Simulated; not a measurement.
## Response to strain in TiSi2

Base system: TiSi2 (space group Fddd, No. 70).

```
CELL_PARAMETERS angstrom
      0.00000     4.13234     4.28268
      2.40310     0.00000     4.28268
      2.40310     4.13234     0.00000
ATOMIC_POSITIONS crystal
  Si 0.66302 0.33698 0.66302
  Si 0.33698 0.66302 0.33698
  Si 0.58698 0.91302 0.58698
  Si 0.91302 0.58698 0.91302
  Ti 0.00000 0.00000 0.00000
  Ti 0.25000 0.25000 0.25000
```

Cartesian axes are those of the cell as printed.

Strains are applied to the cell and any free atomic positions relax; under biaxial strain the out-of-plane vector relaxes too.

Computed with Kohn–Sham DFT with the PBE functional, run with PAW and 420 eV plane waves, no SOC.

Candidates:
(a) uniaxial strain ε_zz = −0.66 %
(b) biaxial strain −2.91 %, plane normal [001], relaxed out of plane
(c) strain tensor (xx, yy, zz, yz, xz, xy) = (+1.14, +0.24, −0.47, −1.09, +0.93, +0.52) %

Notes on the quantities. energy relative to the base: free energy F.

Task: Order them by energy relative to the base, highest first.

Result: (b) biaxial strain −2.91 %, plane normal [001], relaxed out of plane (+27 meV/atom), (c) strain tensor (xx, yy, zz, yz, xz, xy) = (+1.14, +0.24, −0.47, −1.09, +0.93, +0.52) % (+5.4 meV/atom), (a) uniaxial strain ε_zz = −0.66 % (+0.7 meV/atom)

Without a gap, meshes like the base's 13×13×13 leave anisotropic stresses uncertain by several tenths of a GPa, and small strain energies with them. Whether these cells are dynamically stable was not tested. All final runs are without spin polarisation.
